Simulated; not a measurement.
The reference is PbTe in the rock salt structure (space group Fm-3m, No. 225; a = 6.380 Å). Axes: x, y, z lie along the cube axes.

The values are results of LDA (PAW; 420 eV plane waves; scalar-relativistic without spin-orbit coupling), not measurements.

Before the change:

The pressure is 0.00 GPa and the electron mass is 0.24 mₑ along k, 0.095 mₑ across (at L). The band gap is 0.57 eV.

It is then changed as follows: biaxial strain +0.83 %, plane normal [111], relaxed out of plane (Cartesian); in-plane vectors clamped, the third vector and the atoms free.

### Question
How does this affect the pressure, electron mass, band gap and out-of-plane strain?

### Answer
The pressure (mean of the normal stresses, compression positive) goes from zero to -0.36 GPa; the electron mass becomes 0.26 mₑ along k, 0.094 mₑ across (at T, the former L point along the plane normal) (base: 0.24 mₑ along k, 0.095 mₑ across (at L)); the band gap shrinks by 0.10 eV, from 0.57 eV to 0.47 eV, and turns from direct to indirect, as the valence band edge lies at the L points off the normal; the out-of-plane strain amounts to -0.91 %.

Spin-orbit coupling, missing from the scalar runs, can matter with Pb and Te. Masses are band curvatures over ±0.01 Å⁻¹ around the edge. Along k means along the line from Γ to the band edge. Whether these cells are dynamically stable was not tested.
